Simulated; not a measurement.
# BeS, alloy series

The reference is BeS in the zinc blende structure (space group F-43m, No. 216; a = 4.8686 Å).

The other end (x = 1) is BePd in the zinc blende structure (space group F-43m, No. 216; a hypothetical phase, not in the database extracts checked): 15.23 Å³/atom, gap zero; this end may not be an ambient phase.

Pd replaces a fraction x of S; each row is one arrangement (x, atoms in the cell, starting space group or random), fully relaxed.

Computed with DFT with r2SCAN, PAW potentials and a 500 eV plane-wave cutoff, no SOC.

Notes on the quantities. mixing energy: to 0.01 eV only: unlike meshes or grids; against an end that may be hypothetical; deviation of the volume from the linear: Vegard-type) interpolation.

```json
[
 {"change": "base", "shortest interatomic distance": "210.8 pm", "mixing energy": "–", "deviation of the volume from the linear": "–"},
 {"change": "x(Pd) = 0.5, 4 atoms, P-4m2", "shortest interatomic distance": "208.3 pm", "mixing energy": "?", "deviation of the volume from the linear": "+2.2 %"},
 {"change": "x(Pd) = 0.667, 6 atoms, Imm2", "shortest interatomic distance": "210.4 pm", "mixing energy": "-0.02 eV/atom", "deviation of the volume from the linear": "?"},
 {"change": "x(Pd) = 0.667, 6 atoms, P3m1", "shortest interatomic distance": "199.1 pm", "mixing energy": "+0.04 eV/atom", "deviation of the volume from the linear": "-3.9 %"},
 {"change": "x(Pd) = 0.75, 8 atoms, Pmm2", "shortest interatomic distance": "203.4 pm", "mixing energy": "-0.01 eV/atom", "deviation of the volume from the linear": "-5.2 %"},
 {"change": "x(Pd) = 0.75, 8 atoms, I-42m", "shortest interatomic distance": "203.4 pm", "mixing energy": "+0.15 eV/atom", "deviation of the volume from the linear": "+1.7 %"}
]
```

Problem. Some entries are withheld; estimate them.

Solution. 
- x(Pd) = 0.5, 4 atoms, P-4m2, mixing energy: +0.17 eV/atom
- x(Pd) = 0.667, 6 atoms, Imm2, deviation of the volume from the linear: -15.0 %

These are small ordered cells, not random alloys; other orderings at the same x differ. No phonon test of stability was made. All final runs are without spin polarisation. Under x(Pd) = 0.667, 6 atoms, P3m1 and x(Pd) = 0.75, 8 atoms, Pmm2 the cell changed shape so far that it is another structure. Under x(Pd) = 0.667, 6 atoms, Imm2 the cell collapsed, with Be–Be and Pd–Pd contacts much shorter than in zinc blende, so its volume is not that of a zinc blende alloy either. The zero or small gap of Be2PdS can change with the level of theory.
